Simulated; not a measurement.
Start from Zr in the hcp (Mg type) structure (space group P6_3/mmc, No. 194; a = 3.230 Å, c = 5.179 Å; relaxed with 0.1 eV smearing). Axes: x lies along a and z along c of the hexagonal cell.

The values are results of Kohn–Sham DFT with the PBE functional, run with PAW and 420 eV plane waves, scalar-relativistic without spin-orbit coupling, not measurements.

Strains are applied to the cell and any free atomic positions relax; under biaxial strain the out-of-plane vector relaxes too.

One change was made to it. Results:

```csv
quantity,base,after
band gap,zero,zero
"pressure (mean of the normal stresses, compression positive)",0.0 GPa,5.0 GPa
```

**Question.** Which of these changes matches the shifts?
A) uniaxial strain ε_xx = +5.71 %
B) isotropic strain +1.25 %
C) biaxial strain −2.52 %, plane normal [001], relaxed out of plane
D) uniaxial strain ε_xx = −5.23 %

**Answer.** D, uniaxial strain ε_xx = −5.23 %. For comparison, the pressure in the other runs: isotropic strain +1.25 % gives -3.3 GPa; biaxial strain −2.52 %, plane normal [001], relaxed out of plane gives 2.5 GPa; uniaxial strain ε_xx = +5.71 % gives -4.7 GPa.

Stability against distortions was not tested. All final runs are without spin polarisation.
